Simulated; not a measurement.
Starting structure for a constructed model of the (111)B surface of 3C silicon carbide, C-terminated, (√3x√3)R30° Sn adatom at H3 (bottom of the slab: 3 H on 3 bottom sites).

```xyz
28
Lattice="4.6457 2.6822 0.0000 -4.6457 2.6822 0.0000 0.0000 0.0000 27.5000" Properties=species:S:1:pos:R:3 pbc="T T T"
Si    -1.5486     0.8941     9.6979
Si     1.5486     0.8941     9.6979
Si     0.0000     3.5763     9.6979
C     -3.0971     1.7881    10.3301
C      0.0000     1.7881    10.3301
C      3.0971     1.7881    10.3301
Si    -3.0971     1.7881    12.2267
Si     0.0000     1.7881    12.2267
Si     3.0971     1.7881    12.2267
C      0.0000     0.0000    12.8589
C     -1.5486     2.6822    12.8589
C      1.5486     2.6822    12.8589
Si     0.0000     0.0000    14.7555
Si    -1.5486     2.6822    14.7555
Si     1.5486     2.6822    14.7555
C     -1.5486     0.8941    15.3877
C      1.5486     0.8941    15.3877
C      0.0000     3.5763    15.3877
Si    -1.5486     0.8941    17.2842
Si     1.5486     0.8941    17.2842
Si     0.0000     3.5763    17.2842
C     -3.0971     1.7881    17.9164
C      0.0000     1.7881    17.9164
C      3.0971     1.7881    17.9164
H     -1.5486     0.8941     8.2179
H      1.5486     0.8941     8.2179
H      0.0000     3.5763     8.2179
Sn     0.0000     0.0000    19.2821
```

The numbers are results of PBE (plane waves to 420 eV, PAW), not measurements.

Slab: 28 atoms, 11.1 Å thick at the start with caps and adatoms (thin: gaps and levels are the slab's own); k 6x6x1, smearing 0.025 eV, dipole-corrected; 6 atoms held, the rest relaxed; start symmetry kept, larger cells not searched; spin-polarised, no spin-orbit, no U. Held atoms (counted from 1): 1, 2, 3, 4, 5, 6.

Problem. Which atoms move most when this structure relaxes, how far, and what energy is gained?

Solution. the energy falls by 0.59 eV. In PBE it is, or lies within 0.01 eV a 1x1 cell of, the lowest of the 2 structures of its composition computed so far; subsurface sites and larger cells were not tried. Moves over a fifth of the largest (Å, atoms counted from 1):

```tsv
atom	Δx	Δy	Δz
Sn28	0.00	0.00	0.23
C22	-0.05	0.03	-0.04
C23	0.00	-0.05	-0.04
C24	0.05	0.03	-0.04
Si19	-0.04	0.02	0.02
Si20	0.04	0.02	0.02
Si21	0.00	-0.05	0.02
```

Path of the relaxation:

```json
[
 {"step": "1", "E − E_final (eV)": "0.594"},
 {"step": "2", "E − E_final (eV)": "0.053"},
 {"step": "3", "E − E_final (eV)": "0.013"},
 {"step": "4", "E − E_final (eV)": "0.000"},
 {"step": "5", "E − E_final (eV)": "0.000"}
]
```
